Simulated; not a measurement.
TaC: response to strain

Consider TaC in the rock salt structure (space group Fm-3m, No. 225; a = 4.4759 Å; relaxed with 0.1 eV smearing). Axes: x, y, z lie along the cube axes.

Strains are applied to the cell and any free atomic positions relax; under biaxial strain the out-of-plane vector relaxes too; under stress the whole cell relaxes.

Level of theory: PBE, no spin-orbit coupling.

Notes on the quantities. pressure: mean of the normal stresses, compression positive; energy relative to the base: free energy F.

| case | pressure | volume per atom | energy relative to the base | space group |
|---|---|---|---|---|
| base | 0.0 GPa | 11.21 Å³ | 0 meV/atom | Fm-3m (No. 225) |
| biaxial strain −3.41 %, plane normal [001], relaxed out of plane | 22.6 GPa | 10.59 Å³ | +74 meV/atom | I4/mmm (No. 139) |
| biaxial strain +3.53 %, plane normal [001], relaxed out of plane | -15.2 GPa | 11.87 Å³ | +61 meV/atom | I4/mmm (No. 139) |
| biaxial strain +1.43 %, plane normal [110], relaxed out of plane | -6.1 GPa | 11.43 Å³ | +9.3 meV/atom | Immm (No. 71) |
| biaxial strain −4.86 %, plane normal [111], relaxed out of plane | 23.6 GPa | 10.53 Å³ | +113 meV/atom | R-3m (No. 166) |
| isotropic strain −3.44 % | 42.4 GPa | 10.09 Å³ | +135 meV/atom | Fm-3m (No. 225) |
| isotropic strain +2.12 % | -17.8 GPa | 11.94 Å³ | +43 meV/atom | Fm-3m (No. 225) |
| uniaxial strain ε_yy = +0.54 % | -1.7 GPa | 11.27 Å³ | +0.7 meV/atom | I4/mmm (No. 139) |
| uniaxial stress, 3 GPa tension along x | – | 11.24 Å³ | +0.5 meV/atom | I4/mmm (No. 139) |
| uniaxial stress, 2 GPa tension along z | – | 11.23 Å³ | +0.2 meV/atom | I4/mmm (No. 139) |

A biaxial case was relaxed in a doubled cell and then solved in the primitive one. Stability under load was not tested beyond the relaxation. All final runs are without spin polarisation. An odd electron count without spin: TaC.
